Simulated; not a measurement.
Here is the system:

End structure of the (100) surface of silicon, 2 pairs of surface atoms bonded, no caps (bottom of the slab: built like the top, H on every dangling bond, free):

```yaml
crystal:
  lattice:
    - [7.73575, 0.00000, 0.00000]
    - [0.00000, 7.73575, 0.00000]
    - [0.00000, 0.00000, 30.50000]
  atoms:
    - { symbol: Si, position: [0.00000, 0.09388, 0.32130] }
    - { symbol: Si, position: [0.00000, 0.40614, 0.32134] }
    - { symbol: Si, position: [0.50000, 0.09388, 0.32130] }
    - { symbol: Si, position: [0.50000, 0.40614, 0.32134] }
    - { symbol: Si, position: [0.25000, 0.48683, 0.36121] }
    - { symbol: Si, position: [0.25000, 0.01334, 0.36120] }
    - { symbol: Si, position: [0.75000, 0.48683, 0.36121] }
    - { symbol: Si, position: [0.75000, 0.01334, 0.36120] }
    - { symbol: Si, position: [0.25000, 0.25009, 0.40997] }
    - { symbol: Si, position: [0.25000, 0.75008, 0.40263] }
    - { symbol: Si, position: [0.75000, 0.25009, 0.40997] }
    - { symbol: Si, position: [0.75000, 0.75008, 0.40263] }
    - { symbol: Si, position: [0.50000, 0.74998, 0.44900] }
    - { symbol: Si, position: [0.50000, 0.24999, 0.45322] }
    - { symbol: Si, position: [0.00000, 0.74998, 0.44900] }
    - { symbol: Si, position: [0.00000, 0.24999, 0.45322] }
    - { symbol: Si, position: [0.50000, 0.50000, 0.49598] }
    - { symbol: Si, position: [0.50000, 0.00000, 0.49598] }
    - { symbol: Si, position: [0.00000, 0.50000, 0.49598] }
    - { symbol: Si, position: [0.00000, 0.00000, 0.49598] }
    - { symbol: Si, position: [0.75000, 0.00000, 0.54082] }
    - { symbol: Si, position: [0.75000, 0.50000, 0.54082] }
    - { symbol: Si, position: [0.25000, 0.00000, 0.54082] }
    - { symbol: Si, position: [0.25000, 0.50000, 0.54082] }
    - { symbol: Si, position: [0.75000, 0.75069, 0.58800] }
    - { symbol: Si, position: [0.75000, 0.24973, 0.58345] }
    - { symbol: Si, position: [0.25000, 0.75069, 0.58800] }
    - { symbol: Si, position: [0.25000, 0.24973, 0.58345] }
    - { symbol: Si, position: [0.00000, 0.25931, 0.62689] }
    - { symbol: Si, position: [0.00000, 0.74676, 0.63446] }
    - { symbol: Si, position: [0.50000, 0.25931, 0.62689] }
    - { symbol: Si, position: [0.50000, 0.74676, 0.63446] }
    - { symbol: Si, position: [0.00000, 0.01169, 0.67575] }
    - { symbol: Si, position: [0.00000, 0.48778, 0.67801] }
    - { symbol: Si, position: [0.50000, 0.01169, 0.67575] }
    - { symbol: Si, position: [0.50000, 0.48778, 0.67801] }
    - { symbol: Si, position: [0.25000, 0.43769, 0.72306] }
    - { symbol: Si, position: [0.25000, 0.15460, 0.69927] }
    - { symbol: Si, position: [0.75000, 0.43769, 0.72306] }
    - { symbol: Si, position: [0.75000, 0.15460, 0.69927] }
    - { symbol: H, position: [0.00000, 0.02555, 0.27516] }
    - { symbol: H, position: [0.00000, 0.47449, 0.27520] }
    - { symbol: H, position: [0.50000, 0.02555, 0.27516] }
    - { symbol: H, position: [0.50000, 0.47449, 0.27520] }
```

Slab: 44 atoms, 14.0 Å thick at the start with caps and adatoms; k 4x4x1, smearing 0.025 eV, dipole-corrected; 8 atoms held, the rest relaxed; symmetry of the start imposed; no spin, no spin-orbit, no U. In PBE it lies 0.03 eV a 1x1 cell over the lowest computed structure of the same composition (unpaired: 0 pairs of surface atoms bonded, no caps, spin-polarised start).

**Question.** Give the gap of the slab on its k-mesh at the level PBE.

**Answer.** 0.29 eV

**Question.** What is the computed highest filled level below the top vacuum level (PBE)?

**Answer.** 5.02 eV
